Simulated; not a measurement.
Checking a run of the unnamed code on Li₂MnSnS₄ (Pc, 16 atoms in the cell). The aim is a self-consistent single point with DFT, PBEsol, plane waves, default PAW files made with PBE.

Cell that was meant: a = 6.5878 Å, b = 6.9782 Å, c = 10.4666 Å, α = 90.00°, β = 128.80°, γ = 90.00°.

Part of the input:

Unnamed-code input:
```yaml
magnetization:
  spin_polarized: true
scf:
  occupations: { method: cold, width: 0.68 eV }
output:
  forces: true
  eigenvalues: true
```

Output (repeated stretches shortened):

```
WARN basis.ecutwfc = 420 eV, the default
WARN dft: RAYON_NUM_THREADS=1 ignored (pool sized by the plan → 1); use --threads N
   [... lines left out ...]
PAW frozen core: S, regenerated for the run's functional, and the local potential with it
Initial density: superposition of atomic densities (chi_scale 0.1, normalization cell, long waves kept (reshape's long-wave potential 0.06 eV rms))
Starting moments: Σ|m| = 8 μB on 2 of 16 sites
Initial wavefunctions: pseudopotential atomic-orbital guess
Eigensolver: davidson
Functional: x = pbesol(κ = 0.804, μ = 0.12345679012345678), c = pbesol(β = 0.046)
SCF iter   1: F=—  HF=-27543.965765 eV  |F-HF|=—  |Δ(HF+E_count)|=         —  Δρ=5.40e-2 (↑5.40e-2 ↓2.97e-2)  dr2=3.16e1  dr2_m=6.62e-1  M=9.119 μB ∫|m|=9.120 μB  β_m=0.30  ethr=3.10e-3  ⟨swp⟩=7.2  Hψ=9923  notcnv=0
Mixer restart at iter 1: flushing history
all-band conjugate gradients solve this SCF's bands
preconditioner: auto → Kerker (q_TF=auto, 2.250 Å⁻¹)
   [... lines left out ...]
SCF iter  27: F=-27540.788706 eV  HF=-27540.788706 eV  |F-HF|=1.84e-9  |Δ(HF+E_count)|=   5.83e-7  S|Δr|=  4.24e-10  Δρ=1.95e-6 (↑1.91e-6 ↓1.95e-6)  dr2=6.30e-8  dr2_m=5.12e-10  M=10.000 μB ∫|m|=10.069 μB  β_m=0.94  ethr=1.79e-12  ⟨swp⟩=8.3  Hψ=10801  notcnv=0…
SCF iter  28: F=-27540.788706 eV  HF=-27540.788706 eV  |F-HF|=2.91e-9  |Δ(HF+E_count)|=   3.33e-8  S|Δr|=  2.29e-10  Δρ=4.10e-7 (↑3.74e-7 ↓4.10e-7)  dr2=4.46e-9  dr2_m=1.54e-11  M=10.000 μB ∫|m|=10.069 μB  ethr=1.79e-12  ⟨swp⟩=1.0  Hψ=6839  notcnv=0
SCF 1 converged in 28 iterations: F = -27540.788706 eV  dr2 = 4.46e-9
WARN: an SCF from antiferromagnetic starting moments (0.00, 0.00, 0.00, 0.00, -4.24, 4.24, 0.00, 0.00, 0.00, 0.00, 0.00, 0.00, 0.00, 0.00, 0.00, 0.00 Bohr …
   [... lines left out ...]
Absolute magnetization: 10.0698 μB (∫|ρ↑−ρ↓|, with the PAW one-centre terms)
Free energy (F): -27540.788706 eV
Fermi energy:    4.608198 eV
Smearing:        width narrowed from 0.6800 eV (input) to 0.1590 eV after iteration 19, whose occupations did not sum to the number of electrons (Fermi level …
   [... lines left out ...]
  atom  16  S      0.19215263     0.17446319    -0.30856260
--- Stress (GPa, compression-positive) ---
       -3.959423       0.000000       0.000031
        0.000000      -3.895757       0.000000
        0.000031       0.000000      -3.894858
  P = ⅓ Tr σ = -3.9167 GPa (-39.167 kbar)
  The stress holds the Pulay correction. Without it, at fixed plane waves, as pw.x and ABINIT print it: P = -3.9360 GPa
```

Q: Is anything amiss in this input, and did it matter?

A: The input is not sound. The fault is a smearing width that is far too large. A width of many tenths of an electronvolt moves electrons far across the Fermi level or the gap, and the free energy and its derivatives carry a large smearing term. To fix it, use a width small against the gap or band features. Here the program itself narrowed the width from 0.6800 eV to 0.1590 eV after iteration 19, so the final results are those of the narrower width and don't show what the typed one would do. The run converged in 28 iterations, and against the sound input the free energy is nearly the same (within 1 meV/atom), the pressure stays at -3.92 GPa, the largest force stays at 0.434 eV/Å and the size of the cell's spin moment stays at 10.00 μB. It cost iterations: the sound input took 11.

The sound input it was made from differs as follows (other fixes are possible):
```diff
-  occupations: { method: cold, width: 0.68 eV }
+  occupations: { method: fermi_dirac, width: 0.1 eV }
```

With that input, the run converged in 11 iterations: free energy E − TS (on the zero of these files) -27540.7889 eV; pressure -3.92 GPa; largest force (vector length) 0.434 eV/Å; size of the cell's spin moment 10.00 μB (DFT, PBEsol, plane waves, default PAW files made with PBE).

On the sound input: the starting cell comes from a database of computed structures (which also holds hypothetical and non-ambient phases and stackings), without a prior relaxation at this level. Its lattice was rescaled by a random factor within 2.5 % of one. The magnetic order is ferromagnetic, as reached from the typed start; others were not searched systematically. The program warned that, by what it read of turns of the moments, another magnetic order lies lower. With a pressure of about -4 GPa the cell is away from its equilibrium volume at this level. The unnamed code's pressure includes its estimate of the finite-basis (Pulay) stress.
